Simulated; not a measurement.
**polar orthorhombic HfO2 (1 0 0) on alpha cristobalite (0 0 1), 1 Si on Hf sites at each interface (film strained to the substrate, faces as cut)**

A periodic stack without vacuum, polar orthorhombic HfO2 (1 0 0) on alpha cristobalite (0 0 1), 1 Si on Hf sites at each interface (film strained to the substrate, faces as cut): substrate slab Si8O16, film Hf10Si2O24, surface cells [[0, 1], [-1, 0]] and [[0, 1], [-1, 0]], film strained by -0.4 and +0.3 %, faces O/O and Hf/Hf as cut (like faces can put a slab off its formula).

The start was prepared with a machine-learned potential, and the result is one local minimum, with the in-plane cell held and forces under 0.04 eV/Å; the film can end far from its bulk form.

All values below come from PBE (plane waves to 420 eV, PAW). No spin–orbit coupling; the runs are not spin-polarised; PBE gaps are too small against experiment. Its k-point mesh 5×5×1, Fermi–Dirac width 0.05 eV.

```
Item                                                                                       Value
-------------------------------------------------------------------------------  ---------------
interface area                                                                           25.8 Å²
period                                                                                   30.51 Å
gaps between the outermost planes at the two interfaces                          1.20 and 1.20 Å
O–Si contacts across the interfaces within 1.22 times the sum of covalent radii   4, mean 1.61 Å
```

```yaml
crystal:
  lattice:
    - [5.07774, 0.00522, 0.23519]
    - [0.00389, 5.07922, -0.20656]
    - [3.65483, -0.08584, 30.74036]
  atoms:
    - { symbol: Si, position: [0.26488, 0.18907, 0.14397] }
    - { symbol: Si, position: [0.95540, 0.66232, 0.02580] }
    - { symbol: Si, position: [0.82348, 0.19188, 0.08397] }
    - { symbol: Si, position: [0.22147, 0.70305, 0.20416] }
    - { symbol: O, position: [0.32840, 0.43901, 0.17507] }
    - { symbol: O, position: [0.53602, 0.10631, 0.11048] }
    - { symbol: O, position: [0.78062, 0.44765, 0.05577] }
    - { symbol: O, position: [0.02879, 0.27115, 0.11746] }
    - { symbol: O, position: [0.27161, 0.55070, 0.01689] }
    - { symbol: O, position: [0.16437, 0.93833, 0.17297] }
    - { symbol: O, position: [0.44895, 0.79915, 0.23252] }
    - { symbol: O, position: [0.94851, 0.94568, 0.05188] }
    - { symbol: Si, position: [0.01949, 0.24057, 0.38462] }
    - { symbol: Si, position: [0.66035, 0.72640, 0.26438] }
    - { symbol: Si, position: [0.58186, 0.24046, 0.32462] }
    - { symbol: Si, position: [0.03502, 0.77023, 0.44274] }
    - { symbol: O, position: [0.07992, 0.48605, 0.41691] }
    - { symbol: O, position: [0.29190, 0.16196, 0.35117] }
    - { symbol: O, position: [0.54094, 0.48682, 0.29459] }
    - { symbol: O, position: [0.78542, 0.32693, 0.35804] }
    - { symbol: O, position: [0.94545, 0.63388, 0.23603] }
    - { symbol: O, position: [0.92017, 0.98392, 0.41259] }
    - { symbol: O, position: [0.33293, 0.88300, 0.45171] }
    - { symbol: O, position: [0.70724, 0.98673, 0.29447] }
    - { symbol: Hf, position: [0.25034, 0.40760, 0.56800] }
    - { symbol: Hf, position: [0.67825, 0.42559, 0.64174] }
    - { symbol: Hf, position: [0.76003, 0.92963, 0.55247] }
    - { symbol: Si, position: [0.34105, 0.98377, 0.50149] }
    - { symbol: O, position: [0.96445, 0.15445, 0.60901] }
    - { symbol: O, position: [0.47138, 0.13874, 0.60125] }
    - { symbol: O, position: [0.54761, 0.20395, 0.51663] }
    - { symbol: O, position: [0.07059, 0.15669, 0.52419] }
    - { symbol: O, position: [0.37640, 0.74710, 0.53585] }
    - { symbol: O, position: [0.86128, 0.74805, 0.49116] }
    - { symbol: O, position: [0.86628, 0.60076, 0.58126] }
    - { symbol: O, position: [0.33695, 0.62135, 0.62363] }
    - { symbol: Hf, position: [0.08313, 0.45358, 0.74007] }
    - { symbol: Hf, position: [0.50826, 0.46799, 0.81530] }
    - { symbol: Hf, position: [0.59460, 0.98055, 0.72850] }
    - { symbol: Hf, position: [0.16948, 0.96628, 0.65327] }
    - { symbol: O, position: [0.79167, 0.18959, 0.78120] }
    - { symbol: O, position: [0.29963, 0.19153, 0.77355] }
    - { symbol: O, position: [0.38511, 0.24446, 0.68736] }
    - { symbol: O, position: [0.87771, 0.24296, 0.69501] }
    - { symbol: O, position: [0.25469, 0.77908, 0.71092] }
    - { symbol: O, position: [0.79432, 0.76776, 0.67007] }
    - { symbol: O, position: [0.70831, 0.65526, 0.75765] }
    - { symbol: O, position: [0.16658, 0.66646, 0.79847] }
    - { symbol: Hf, position: [0.89870, 0.50417, 0.91605] }
    - { symbol: Si, position: [0.37858, 0.45045, 0.96707] }
    - { symbol: Hf, position: [0.41960, 0.02637, 0.90060] }
    - { symbol: Hf, position: [0.99398, 0.00864, 0.82682] }
    - { symbol: O, position: [0.61515, 0.23016, 0.95194] }
    - { symbol: O, position: [0.15330, 0.27764, 0.94436] }
    - { symbol: O, position: [0.21500, 0.27970, 0.85958] }
    - { symbol: O, position: [0.70648, 0.29560, 0.86732] }
    - { symbol: O, position: [0.06202, 0.83337, 0.88728] }
    - { symbol: O, position: [0.61690, 0.81272, 0.84494] }
    - { symbol: O, position: [0.48207, 0.68732, 0.93275] }
    - { symbol: O, position: [0.87781, 0.68521, 0.97743] }
```
